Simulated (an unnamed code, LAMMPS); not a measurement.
Σ85 (760) [001] symmetric tilt, annealed from start 1, in Si (diamond structure). Cell 50.43 × 16.41 × 26.03 Å, Si1044, 1044 atoms. Prepared with modified Tersoff potential of Kumagai et al. (Si.tersoff.mod) (LAMMPS): 40 ps at 1250 K, cooling over 40 ps and minimisation with the cell free along the normal, at the potential's lattice parameter; then scaled to the PBE one. 

Basis: localised support functions (accuracy medium) on a full density matrix. k-points: zone centre alone; occupations: Fermi-Dirac, 0.020 eV; spin polarisation not allowed. Spin-orbit coupling is left out.

The relaxation was stopped after a set number of steps, with force components up to 0.471 eV/Å left.

Question: What energy, gap and bonding does PBE, support functions at accuracy medium on the grid of 420 eV run with the unnamed code give?

Answer: 
- energy over the perfect crystal(s), per atom = 74 meV/atom
- boundary energy (mean of two; the reference samples k-space alike but not identically) = 0.75 J/m²
- electronic character of the cell = no gap resolved at this smearing
- coordination (neighbours within 2.822 Å) = 1.4 % 3-fold, 98.1 % 4-fold, 0.5 % 5-fold
- Si-Si bonds, mean ± spread = 2.376 ± 0.044 Å
- bond angles, mean ± spread = 109.4° ± 6.6°
- pressure = -0.26 GPa
